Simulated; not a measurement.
Band offsets of NaF less CaO at a (001) junction, both in the rock salt type on the lattice of NaF, plain interfaces, from a 6/6 superlattice relaxed at PBE. Every level ran on that geometry; hybrids on coarser meshes.

Levels used, each named beside its values: PBE (plane waves to 420 eV, PAW); r2SCAN (plane waves to 500 eV, PAW); HSE06 (plane waves to 420 eV, PAW). Geometries and values that name no level are of the first. No spin–orbit coupling; PBE gaps are too small against experiment. Its k-point mesh 7×7×1, Fermi–Dirac width 0.01 eV. HSE06 ran on meshes of its own (6×6×4, 5×5×1); its edges and gaps are taken over the mesh and over extra points off it, mostly where PBE has its edges.

| level | valence offset (eV) | conduction offset (eV) | alignment |
|---|---|---|---|
| PBE | -3.22 | -0.70 | type II |
| r2SCAN | -3.44 | -0.66 | type II |
| HSE06 edges, PBE line-up | [?] | [?] | [?] |
| HSE06 | [?] | [?] | – |

Question: Some entries are withheld; supply them.

Answer: 
- HSE06 edges, PBE line-up, valence offset (eV): -3.80
- HSE06 edges, PBE line-up, conduction offset (eV): -0.82
- HSE06 edges, PBE line-up, alignment: type II
- HSE06, valence offset (eV): -3.78
- HSE06, conduction offset (eV): -0.79

Against the last row, PBE's valence offset differs by +0.56 eV and its conduction offset by +0.09 eV (PBE less that row).
